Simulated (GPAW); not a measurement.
GPAW 25.7.0, DFT, PBE, plane waves, PAW datasets of gpaw-data 1.0.1: CdCl2 (from the phase in space group 166, mp-22881), 3 atoms. Basis and mesh were picked for this test and aren't claimed converged.

```yaml
cell: 6.50, 6.50, 6.50 Å; 34.5, 34.5, 34.5°
task: scf
mode.name: pw
mode.ecut: 350 eV
xc: PBE
k mesh: 6×6×6
kpts.gamma: true
occupations.name: fermi-dirac
occupations.width: 0.02 eV
convergence.density (electrons an electron): 1e-05
maxiter: 150
parallel.kpt: 2
parallel.band: 1
parallel.domain: 1
parallel.sl_auto: false
parallel.augment_grids: true
eigensolver.name: dav (default)
eigensolver.niter: 2 (default)
mixer.method: separate (default)
convergence.eigenstates (eV² an electron): 4e-08 (default)
convergence.energy (eV an electron): 0.0005 (default)
k-points after symmetry: 68
bands: 17
electrons: 26
plane_waves: 1184
coarse_grid: 30*30*30
symmetry_operations: 4
```

Settings of this run: mixer.backend = pulay, mixer.beta = 0.1, mixer.nmaxold = 1, mixer.weight = 50; 2 ranks.

```
iteration  energy (eV)  log10 change of eigenstates  log10 change of density
---------  -----------  ---------------------------  -----------------------
2            -7.887712                        -1.62                    -1.18
3            -7.732645                        -2.24                    -1.27
4            -7.644574                        -2.52                    -1.35
5            -7.593874                        -2.70                    -1.43
6            -7.564022                        -2.92                    -1.49
7            -7.545985                        -3.21                    -1.56
8            -7.534781                        -3.59                    -1.61
9            -7.527631                        -3.99                    -1.67
10           -7.522955                        -4.30                    -1.72
11           -7.519829                        -4.53                    -1.76
12           -7.517703                        -4.73                    -1.81
13           -7.516237                        -4.90                    -1.86
14           -7.515216                        -5.07                    -1.91
15           -7.514499                        -5.23                    -1.95
…                    …                            …                        …
42           -7.512872                        -8.13                    -3.22
43           -7.512873                        -8.23                    -3.26
44           -7.512874                        -8.32                    -3.31
45           -7.512875                        -8.42                    -3.35
46           -7.512875                        -8.51                    -3.40
47           -7.512876                        -8.60                    -3.44
48           -7.512877                        -8.70                    -3.49
49           -7.512877                        -8.79                    -3.54
…                    …                            …                        …
75           -7.512879                       -11.13                    -4.71
76           -7.512879                       -11.22                    -4.76
77           -7.512879                       -11.30                    -4.80
78           -7.512879                       -11.39                    -4.85
79           -7.512879                       -11.48                    -4.89
80           -7.512879                       -11.57                    -4.94
81           -7.512879                       -11.65                    -4.98
82           -7.512879                       -11.74                    -5.02
```

It converged after 82 SCF iterations.

Problem. Which change of one setting makes this cycle converge in far fewer steps?

Solution. One answer among several that fit: mixer.nmaxold = 10 (17 SCF iterations) or mixer.nmaxold = 5 (20 SCF iterations), all else kept. With more settings changed, the fewest of all runs of this system: mixer.beta = 0.4, mixer.nmaxold = 8, mixer.weight = 1 (11). The first change moves the result by: energy under 0.001 meV/atom, forces (largest component) 1.1 meV/Å. Counts are of single runs.
